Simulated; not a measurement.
Cell and atoms of amorphous gallium oxide (Ga$_{30}$O$_{45}$): The frame is taken from the quench, at a set temperature of 300 K (mean kinetic temperature of the stretch 322 K), run with the CHGNet potential and a short-range wall. O atoms were pushed apart under 1.9 Å during the dynamics, to hinder bonds among them. The volume is set by the preparation, not predicted. It is a model cell: composition and starting density were chosen by hand, and all elements were melted together. The stretch lasted under a few ps.

```
Ga2O3
1.0
    9.86781     0.00000     0.00000
    0.00000     9.86781     0.00000
    0.00000     0.00000     9.86781
Ga O
30 45
Direct
  0.11225   0.65175   0.51946
  0.30397   0.76375   0.16598
  0.22733   0.20628   0.43431
  0.91034   0.63226   0.77095
  0.45644   0.73195   0.80567
  0.71932   0.29446   0.93566
  0.26547   0.96863   0.93011
  0.25440   0.92987   0.60938
  0.00722   0.82675   0.01682
  0.65105   0.52748   0.16492
  0.38761   0.26944   0.87043
  0.50243   0.42485   0.67113
  0.90103   0.66276   0.29025
  0.85593   0.27572   0.21119
  0.93818   0.18977   0.51106
  0.75480   0.94999   0.28798
  0.41174   0.67325   0.48853
  0.96905   0.04041   0.82395
  0.06234   0.93117   0.33601
  0.51458   0.04624   0.13450
  0.71024   0.79504   0.01389
  0.65711   0.43007   0.42999
  0.75610   0.91320   0.61511
  0.16824   0.42135   0.66547
  0.15206   0.46992   0.21187
  0.54743   0.11227   0.48750
  0.42783   0.30569   0.21112
  0.99003   0.37829   0.93180
  0.23391   0.59485   0.91030
  0.57390   0.03612   0.83674
  0.02579   0.54577   0.63987
  0.09804   0.29312   0.55627
  0.41364   0.72523   0.30560
  0.39280   0.56173   0.80243
  0.54404   0.43164   0.27466
  0.75452   0.56364   0.32409
  0.35777   0.31002   0.04111
  0.15851   0.41357   0.86173
  0.82517   0.31117   0.40362
  0.26046   0.33337   0.30164
  0.31206   0.78343   0.92778
  0.80529   0.74656   0.66237
  0.35110   0.07384   0.51306
  0.51236   0.15563   0.28825
  0.63238   0.12198   0.98913
  0.90604   0.21599   0.88195
  0.05785   0.57384   0.34640
  0.57346   0.33887   0.82831
  0.40204   0.80036   0.63074
  0.26997   0.55187   0.53241
  0.59939   0.85246   0.86178
  0.15620   0.98218   0.75348
  0.66583   0.97001   0.44094
  0.85978   0.88679   0.90586
  0.56018   0.55472   0.54263
  0.07588   0.10543   0.39378
  0.39242   0.08395   0.83893
  0.89092   0.83576   0.36954
  0.63916   0.90214   0.15014
  0.57721   0.29474   0.53747
  0.06989   0.68630   0.88735
  0.24832   0.59105   0.10601
  0.60283   0.63543   0.02331
  0.86346   0.73802   0.11714
  0.85860   0.09127   0.21525
  0.00584   0.38044   0.12942
  0.12673   0.83137   0.19246
  0.62915   0.04743   0.66622
  0.89874   0.05133   0.63107
  0.08199   0.01174   0.98302
  0.33737   0.31793   0.68879
  0.74050   0.36976   0.10351
  0.85469   0.50053   0.88396
  0.35247   0.96253   0.11099
  0.15820   0.83369   0.47789
```

Calculation: PBE, scalar-relativistic without spin-orbit coupling (plane waves to 420 eV, PAW). Sampling: the zone centre alone; Fermi-Dirac width 0.02 eV; no spin polarisation.

Task: What static pressure (without the ions' kinetic part) does the frame have on this sampling and cutoff?

Result: 1.23 GPa

Task: Give the DFT forces beside those of the CHGNet potential, and the mean absolute difference of the components.

Result: 
```csv
atom,Fx,Fy,Fz,Fx CHGNet,Fy CHGNet,Fz CHGNet
Ga1,0.43,0.47,-2.05,0.28,0.50,-1.65
Ga2,0.55,1.41,0.10,0.34,1.00,0.03
Ga3,0.41,-0.13,1.51,0.20,0.07,1.28
Ga4,0.45,1.41,-0.17,0.40,1.08,-0.18
Ga5,1.02,1.72,0.86,0.92,1.49,0.57
Ga6,0.05,-0.60,-1.05,0.09,-0.47,-0.82
Ga7,-1.20,0.67,0.14,-0.83,0.48,0.10
Ga8,1.10,0.71,-0.21,0.91,0.44,-0.14
Ga9,0.36,0.20,0.12,0.19,0.11,0.16
Ga10,0.11,2.02,-1.93,0.20,1.53,-1.56
Ga11,0.10,0.53,-1.17,0.05,0.46,-0.90
Ga12,-0.92,-0.57,0.02,-0.69,-0.41,-0.05
Ga13,0.59,0.80,-0.75,0.48,0.70,-0.48
Ga14,1.08,-0.85,1.41,0.79,-0.64,1.06
Ga15,0.18,0.79,-0.50,0.19,0.67,-0.32
Ga16,1.50,0.28,-1.63,1.32,0.34,-1.33
Ga17,0.43,-0.47,-1.49,0.36,-0.47,-1.01
Ga18,0.37,-0.75,0.24,0.06,-0.33,0.00
Ga19,-0.47,-0.95,-0.12,-0.38,-0.76,-0.02
Ga20,0.87,-1.00,-0.36,0.75,-0.75,-0.32
Ga21,-0.33,-0.45,-1.05,-0.25,-0.45,-0.90
Ga22,0.59,-0.50,0.02,0.47,-0.43,0.13
Ga23,-0.03,0.80,-0.40,0.13,0.72,-0.26
Ga24,2.05,-0.31,0.46,1.42,-0.30,0.39
Ga25,-0.18,-0.39,0.74,-0.06,-0.32,0.48
Ga26,-0.62,0.11,0.91,-0.46,0.26,0.66
Ga27,-0.73,0.35,-0.20,-0.67,0.30,-0.22
Ga28,-0.01,0.37,0.79,0.03,0.38,0.63
Ga29,-0.13,-0.06,0.58,-0.17,-0.09,0.59
Ga30,-0.16,-0.51,-0.17,-0.05,-0.24,-0.06
O31,-1.22,0.81,0.56,-0.95,0.59,0.65
O32,-0.52,-1.22,-0.67,-0.41,-1.24,-0.72
O33,0.41,-0.29,1.68,0.31,-0.14,1.38
O34,0.18,-0.66,-0.18,0.13,-0.53,0.00
O35,-1.15,-0.09,0.60,-0.99,-0.06,0.58
O36,-0.85,-0.24,-0.18,-0.63,-0.17,-0.15
O37,0.06,-0.02,1.22,0.13,-0.09,0.98
O38,0.10,0.24,-0.08,-0.17,0.38,-0.09
O39,0.62,-0.66,0.14,0.56,-0.52,0.05
O40,0.10,0.15,-0.02,-0.03,0.14,-0.11
O41,0.55,-0.43,0.04,0.63,-0.26,-0.16
O42,0.46,-0.97,-0.08,0.38,-0.67,-0.02
O43,-0.44,0.59,-0.72,-0.44,0.27,-0.45
O44,-0.02,-0.38,-0.37,-0.04,-0.43,-0.23
O45,-0.11,0.72,0.67,-0.06,0.70,0.67
O46,-1.20,0.81,0.13,-1.10,0.56,0.07
O47,-0.26,0.37,-0.25,-0.24,0.33,-0.38
O48,-0.10,-0.02,-0.16,-0.07,-0.02,0.02
O49,-0.18,0.54,0.13,-0.20,0.45,-0.03
O50,-0.16,0.02,0.33,0.04,0.20,0.23
O51,-1.25,-1.23,-0.42,-1.16,-1.23,-0.29
O52,-0.02,-0.16,-0.47,-0.06,-0.12,-0.54
O53,-0.50,-0.14,1.38,-0.54,-0.13,1.01
O54,0.31,0.54,-0.38,0.46,0.56,-0.34
O55,-0.29,0.51,0.79,-0.35,0.40,0.66
O56,-0.64,-0.65,-0.44,-0.47,-0.58,-0.33
O57,-0.51,-0.55,0.48,-0.50,-0.58,0.53
O58,0.64,0.88,0.14,0.62,0.64,0.18
O59,-0.36,0.45,1.02,-0.28,0.37,0.83
O60,0.06,-0.13,-0.20,0.11,-0.18,-0.22
O61,-1.35,0.66,-0.01,-1.14,0.66,-0.10
O62,-0.23,-1.03,-0.50,-0.17,-0.86,-0.37
O63,0.46,-0.10,0.64,0.32,-0.01,0.50
O64,1.07,-0.62,0.37,0.92,-0.64,0.24
O65,0.05,-0.28,0.26,0.00,-0.20,0.26
O66,0.31,-0.28,-0.18,0.33,-0.37,-0.12
O67,-0.76,-0.13,-0.62,-0.72,0.02,-0.52
O68,-0.06,0.13,-0.34,-0.11,0.10,-0.38
O69,0.30,-0.05,0.44,0.32,-0.13,0.45
O70,0.35,-0.63,0.61,0.30,-0.68,0.40
O71,0.31,0.72,0.36,0.34,0.66,0.27
O72,-0.37,-0.39,-0.52,-0.25,-0.47,-0.47
O73,-0.57,-1.28,0.02,-0.35,-1.27,-0.07
O74,-0.19,-0.01,-0.21,-0.11,0.03,-0.17
O75,-0.48,-0.60,0.33,-0.38,-0.34,0.40
```
(forces in eV/Å)
Mean absolute difference 0.123 eV/Å against an r.m.s. DFT component of 0.69 eV/Å.
